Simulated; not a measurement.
Starting geometry of a relaxation of a model of amorphous Ge$_{48}$, as a machine-learned potential (CHGNet) and a short ab initio anneal left it, thermal displacements included (the thermostat lags, so the frame can be far hotter than the set 300 K). It is a model cell: composition and starting density were chosen by hand, and all elements were melted together.

```xyz
48
Lattice="10.5816 0.0000 0.0000 0.0000 10.5816 0.0000 0.0000 0.0000 10.5816" Properties=species:S:1:pos:R:3 pbc="T T T"
Ge     4.1866     3.2168     4.6460
Ge     1.2868     3.2779     5.2196
Ge     5.9995     9.6532     0.7206
Ge     6.8196     0.3517     2.6843
Ge     8.7104     9.4311     0.7257
Ge     8.6577     4.9016     0.1842
Ge     5.9549     4.3739     0.5379
Ge     2.1284     6.5050     2.0398
Ge     0.8198     8.1268     9.4365
Ge     3.0612     0.5545     2.7734
Ge     2.9416     3.9305     0.6510
Ge     9.5873     6.1146     8.8664
Ge     5.1702     0.9239     6.1746
Ge     3.6731     1.8567     8.0934
Ge     5.6932     3.8397     6.8338
Ge     0.9812     3.4773     9.7400
Ge     4.0707     1.5506     0.1945
Ge     5.4239     9.1374     8.2080
Ge     9.2435     2.8828     1.7258
Ge     0.5331     8.2577     5.6470
Ge     4.9930     9.6510     4.2166
Ge     7.9598     9.5323     6.4907
Ge     8.3794     4.2384     4.4142
Ge     0.0534    10.2960     8.1230
Ge     7.2292     7.0472     1.2179
Ge     2.7735     6.4144    10.0431
Ge     1.7372    10.4515    10.5660
Ge     9.3131    10.4317     3.7055
Ge     6.4616     2.1161     9.1307
Ge     4.1163     7.3805     6.2015
Ge     8.3766     4.2543     7.0265
Ge     8.6215     1.9335     7.8240
Ge    10.0770     1.3907    10.2438
Ge     4.1337     5.4854     7.8029
Ge     5.8438     7.3312     3.5759
Ge     9.4182     1.9236     5.3432
Ge     0.3432     4.5963     2.9770
Ge     1.1274     9.9015     3.7040
Ge     5.2070     7.1460    10.0148
Ge     2.0553     3.8730     7.5882
Ge     8.8795     7.2753     4.3784
Ge     8.2473     8.6315     8.8532
Ge     3.8469     8.9045     1.8106
Ge     1.8185     0.3894     6.0708
Ge     0.0066     7.8647     2.4252
Ge     2.4250     8.7859     7.4464
Ge     6.5073     3.0696     2.5423
Ge     3.4472     6.1608     4.1289
```

The numbers are results of PBE, scalar-relativistic without spin-orbit coupling (plane waves to 420 eV, PAW), not measurements. Sampling: one k-point at (1/4, 1/4, 1/4); Fermi-Dirac width 0.05 eV; no spin polarisation. The cell is held.

Bonds are counted up to Ge-Ge 2.85 Å.

**Question.** What does the relaxation do?

**Answer.** The energy falls by 198 meV/atom in 46 steps, and the largest force component goes from 1.29 to 0.026 eV/Å. The run converged. Stress components of up to 2.1 GPa stay. Mean coordination at one set of cut-offs (metal atoms count anions alone where O, N, F or Cl are present): Ge 3.00 to 4.08. A later run seeded with moments lost them.

**Question.** How do the atoms move (Å, apart from the cell's own change and a common shift)?

**Answer.** 
```tsv
atom	dx	dy	dz
Ge45	0.07	-0.17	1.96
Ge24	-0.92	-0.36	1.59
Ge40	-0.10	-1.53	-1.01
Ge18	0.86	-1.61	-0.02
Ge2	1.30	-0.54	-1.12
Ge44	-1.26	-0.39	0.89
Ge14	-0.19	-1.42	-0.64
Ge3	-0.33	-0.24	-1.45
Ge20	-0.34	-0.74	1.27
Ge26	-0.69	0.14	1.20
Ge9	0.75	0.74	0.80
Ge22	-0.03	1.29	0.06
Ge42	0.43	0.11	-1.19
Ge17	0.22	-0.60	-1.06
Ge8	-0.36	-0.21	1.16
Ge16	0.01	0.26	-1.17
Ge28	-0.30	0.93	0.62
Ge34	-0.59	-0.96	-0.12
Ge43	0.29	-0.66	-0.88
Ge36	0.60	0.96	0.06
Ge1	0.64	0.79	-0.47
Ge39	-0.49	-0.97	-0.03
Ge5	-0.99	0.41	-0.04
Ge27	0.43	0.75	0.59
Ge11	0.02	0.25	-0.97
Ge25	0.58	0.54	0.60
Ge35	-0.41	0.64	-0.53
Ge21	0.07	0.77	-0.50
Ge38	-0.46	0.21	0.72
Ge30	-0.04	-0.41	0.72
Ge19	0.28	0.64	-0.42
Ge12	0.20	-0.53	-0.57
Ge6	0.05	0.78	-0.07
Ge41	-0.71	-0.05	-0.05
Ge29	-0.42	0.57	0.01
Ge48	0.57	0.25	0.27
Ge15	-0.09	-0.57	-0.32
Ge33	0.42	0.47	-0.20
Ge47	0.52	0.30	-0.12
Ge37	0.21	-0.51	0.26
Ge7	0.48	0.17	-0.32
Ge4	0.30	0.48	-0.08
Ge10	-0.43	-0.12	0.29
Ge32	-0.25	0.10	0.45
Ge23	0.13	0.44	-0.22
Ge13	0.34	-0.23	-0.14
Ge46	-0.08	-0.12	0.40
Ge31	-0.29	-0.02	-0.19
```
